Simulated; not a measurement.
Slabs of growing thickness of the unreconstructed (110) surface of bcc Ta, cut through 4 bonds a cell (2 between nearest and 2 between second-nearest neighbours): one cell (area 7.789 Å²), one k-mesh (14x14x1), Fermi-Dirac smearing 0.1 eV, no spin, all atoms relaxed, both faces alike. ε = E − N × (-9932.02 eV), an offset taken to keep the numbers short.

Level of theory: PBE (plane waves to 420 eV, PAW).

```json
[
 {"atoms N": "4", "ε (eV)": "1.364", "work function (eV)": "4.76"},
 {"atoms N": "5", "ε (eV)": "1.149", "work function (eV)": "4.73"},
 {"atoms N": "6", "ε (eV)": "0.912", "work function (eV)": "4.72"},
 {"atoms N": "7", "ε (eV)": "0.676", "work function (eV)": "4.73"},
 {"atoms N": "8", "ε (eV)": "0.443", "work function (eV)": "4.73"},
 {"atoms N": "10", "ε (eV)": "?", "work function (eV)": "4.73"}
]
```

**Question.** Fit ε = 2Aγ + N δ to the rows given, find the surface energy γ and predict ε for the thickest slab.

**Answer.** Least squares gives δ = -0.2315 eV an atom and an intercept of 2.298 eV, so γ = 2.298/(2 × 7.789) eV/Å² × 16.02 = 2.36 J/m². For N = 10: 2.298 + 10 × (-0.2315) = -0.017 eV; the run gave -0.023 eV, 0.006 eV from the prediction. Against a separate bulk run in a cell laid along the same planes the thickest slab gives γ = 2.37 J/m².

Left out: N = 2, N = 3 (under 5 Å); 3 runs of this family that did not converge or found no flat vacuum level.
